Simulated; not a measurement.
Starting structure for OH on the 1x1 (0001) surface of hexagonal WC (cut with top plane W), one in a 1x1 cell, started at the site 'over C at depth 1.4 Å'.

Host crystal: hexagonal WC, a metal or without a clear band gap (PBE).

```xyz
9
Lattice="2.9221 0.0000 0.0000 -1.4610 2.5306 0.0000 0.0000 0.0000 28.0000" Properties=species:S:1:pos:R:3 pbc="T T T"
W      0.0000     0.0000     9.7753
C      1.4610     0.8435    11.1335
W      0.0000     0.0000    12.5749
C      1.4610     0.8435    14.0000
W      0.0000     0.0000    15.4251
C      1.4610     0.8435    16.8665
W      0.0000     0.0000    18.2247
O      1.4610     0.8435    19.8247
H      2.0110     0.8435    20.6247
```

Calculation: PBE (plane waves to 420 eV, PAW).

Slab: 9 atoms, 8.4 Å thick at the start under the adsorbate (thin: gaps and levels are the slab's own); k 12x12x1, smearing 0.1 eV, dipole-corrected; 3 atoms held, the rest relaxed; start symmetry kept, larger cells not searched; no spin, no spin-orbit, no U, no dispersion correction. Held atoms (counted from 1): 1, 2, 3.

Task: Which atoms move most when this structure relaxes, how far, and what energy is gained?

Result: the energy falls by 0.20 eV. At the end it is bonded to 3 W. In PBE it is, or lies within 0.03 eV of, the lowest of the starts that converged. Moves over a fifth of the largest (Å, atoms counted from 1):

```csv
atom,Δx,Δy,Δz
H9,-0.55,0.00,0.01
O8,0.00,0.00,-0.19
```

Path of the relaxation:

```json
[
 {"step": "1", "E − E_final (eV)": "0.204", "largest force component (eV/Å)": "1.553"},
 {"step": "2", "E − E_final (eV)": "0.087", "largest force component (eV/Å)": "0.462"},
 {"step": "3", "E − E_final (eV)": "0.060", "largest force component (eV/Å)": "1.163"},
 {"step": "4", "E − E_final (eV)": "0.010", "largest force component (eV/Å)": "0.088"},
 {"step": "5", "E − E_final (eV)": "0.000", "largest force component (eV/Å)": "0.021"},
 {"step": "6", "E − E_final (eV)": "0.000", "largest force component (eV/Å)": "0.037"},
 {"step": "7", "E − E_final (eV)": "0.000", "largest force component (eV/Å)": "0.001"}
]
```
